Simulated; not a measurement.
## Step by step: formation energy of the neutral V_N in Si3N4 (Fd-3m)

We look at the formation energy of the neutral V_N in Si3N4 (Fd-3m). Reaction: 8 Si3N4 (Fd-3m) → cell A + 1/2 N2 (gas).

A: a supercell of 56 sites of Si3N4 (Fd-3m) with one empty N site amid 4 Si; the host is a structure built by hand that this text hasn't matched to a measured one; an odd number of electrons; spin state with PBE: net moment 1.0 μB a cell.

The program with PAW potentials; structures come from PBE relaxations, nuclei static, no net charge. The program runs with its default PAW set. Other levels take these structures. The lattices are those relaxed with PBE, so at other levels the solids can be strained, which adds to the spread. Larger cells are relaxed from a start prepared with the learned potential CHGNet, on a coarser mesh till forces fall under 0.03 eV/Å, which some starts already meet. A dispersion term (D3(BJ), or D4 for r2SCAN) was computed beside these levels and is taken off wherever the name lacks it. No search over spin orders was made beyond those shown. Mesh and cell size may move defect energies by 0.1 eV or more. The value holds for the reservoirs listed; other chemical potentials shift it. Cell A has symmetry R3m within 0.02 Å and got no random move, so less symmetric positions, which may lie lower, weren't tried.

Total energies of the cells in eV, at zero smearing width. They compare only within one column; the weights balance every element.

```
cell           atoms  weight           PBE          RPBE
-------------  -----  ------  ------------  ------------
A: Si3N4:V_N      55      +1  -27210.23238  -27327.55869
Si3N4 (Fd-3m)     56      −1  -27599.20108  -27717.92011
N2 (gas)           2    +1/2    -768.02626    -771.50821
```

PBE: (-27210.23238) − (-27599.20108) + 1/2 × (-768.02626) = 4.956 eV.

RPBE: (-27327.55869) − (-27717.92011) + 1/2 × (-771.50821) = 4.607 eV.

What follows from the PBE value: The value above is the N-rich limit, with N2 (gas) as reservoir. The host forms with -0.92 eV/atom at this level, so before it gives way to its other element Δμ(N) can go down to -0.92 × 7/4 = -1.61 eV (other compounds may narrow the range). The defect releases 1 N, so the N-poor limit is 4.96 + 1 × (-1.61) = 3.35 eV.
